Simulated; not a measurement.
Base system: ScCuO2 (space group P6_3/mmc, No. 194; a = 3.2028 Å, c = 11.2844 Å).

One thing is altered: the cell is scaled by 1.0106 in all directions, atoms relaxed at fixed cell.

The values are results of Kohn–Sham DFT with the PBEsol functional, run with PAW and 420 eV plane waves, no SOC, not measurements.

Base, band edges from the VBM (valence, conduction): K -0.04, 2.92; H -0.02, 3.17; M 0.00, 2.33; L -0.04, 2.60; A -0.50, 3.29; Γ -0.20, 2.62 eV.

Problem. Give the band edges at the high-symmetry points of the new zone, measured from its valence-band maximum.

Solution. 
| point | valence edge (eV) | conduction edge (eV) |
|---|---|---|
| Γ | -0.19 | 2.50 |
| M | 0.00 | 2.33 |
| K | -0.03 | 2.88 |
| A | -0.47 | 3.16 |
| L | -0.03 | 2.58 |
| H | -0.02 | 3.12 |

The gap is 2.33 eV, direct at M.

The cells carry an imposed strain or load. No phonon test of stability was made. No Hubbard U is applied. All final runs are without spin polarisation.
